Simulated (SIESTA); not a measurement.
A short convergence ladder for SnTe (Fm-3m, 2 atoms in the cell)

```yaml
crystal:
  lattice:
    - [0.00000, 3.14420, 3.14420]
    - [3.14420, 0.00000, 3.14420]
    - [3.14420, 3.14420, 0.00000]
  atoms:
    - { symbol: Sn, position: [0.00000, 0.00000, 0.00000] }
    - { symbol: Te, position: [0.50000, 0.50000, 0.50000] }
```

Base method: GGA PBEsol, numerical atomic orbitals DZP, PseudoDojo PBEsol standard norm-conserving potentials (rewritten from UPF to PSML) run with SIESTA.

Base settings: XC.functional = GGA; XC.authors = PBEsol; potentials = PseudoDojo PBEsol standard; PAO.BasisSize = DZP; PAO.EnergyShift = 0.005 Ry; MeshCutoff = 400 Ry; kgrid.MonkhorstPack = 4 4 4; OccupationFunction = FD; ElectronicTemperature = 10 meV; MaxSCFIterations = 150.

Core times come from one kind of shared machine, to one figure; runs under 30 s give none.

**The size of a vacancy's supercell**

On SnTe (Fm-3m, 4 atoms in the cell), and larger cells.

Steps: 2 x 1 x 1 supercell, one Te atom taken out, nothing relaxed; 2 x 2 x 1 supercell, one Te atom taken out, nothing relaxed; and so on, with the mesh thinned in proportion.

Only quantities that move along the ladder and can be compared are tabulated.

```csv
atoms,energy of the cell with the vacancy less the whole one (holds the removed atom on the program's zero: only its change counts) (eV),core time / last (rough)
4,2847.952,0.2
8,2848.243,0.3
16,2848.488,1
```

Smallest size that holds the energy of the cell with the vacancy less the whole one (holds the removed atom on the program's zero: only its change counts) within 0.1 eV: not settled: the last two steps still differ by 0.24 eV, over half the tolerance, so the ladder does not show it.

On the base run: the starting cell has typed, rounded lattice constants, without a prior relaxation at this level. Its lattice was rescaled by up to half a per cent. Values carry the incompleteness of an atom-centred basis.
